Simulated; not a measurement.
**Stackings of Al-slab on hBN**

Shifts are of the upper layer in fractions of its own cell; each row is held in its registry by symmetry or ends near it. The vacuum step is the top level less the bottom one. The stack is a four-layer Al slab on one hBN sheet (the planes next to the gap being B/N below and Al above; layers strained to one cell). The Al lattice is turned by 30° against that of hBN, so "parallel" doesn't mean aligned lattices here. Two starts of one registry end 0.01 Å apart, so spacing differences of this size aren't resolved.

Computed with PBE+D3(BJ) (plane waves to 420 eV, PAW). Scalar-relativistic, without spin–orbit coupling. A dipole correction is on.

```json
[
 {"registry and contact": "parallel, shifted by (1/3,2/3), started at 3.1 Å", "space group": "P3", "spacing (Å)": "3.50", "energy over the lowest (meV/Å²)": "0.0", "vacuum step (eV)": "+0.47"},
 {"registry and contact": "parallel, shifted by (1/3,2/3), started at 2.1 Å", "space group": "P3", "spacing (Å)": "3.51", "energy over the lowest (meV/Å²)": "0.0", "vacuum step (eV)": "+0.46"},
 {"registry and contact": "parallel, shifted by (2/3,1/3), started at 3.1 Å", "space group": "P3", "spacing (Å)": "3.52", "energy over the lowest (meV/Å²)": "0.0", "vacuum step (eV)": "+0.46"},
 {"registry and contact": "parallel, shifted by (2/3,1/3), started at 2.1 Å", "space group": "P3", "spacing (Å)": "3.53", "energy over the lowest (meV/Å²)": "0.0", "vacuum step (eV)": "+0.45"}
]
```
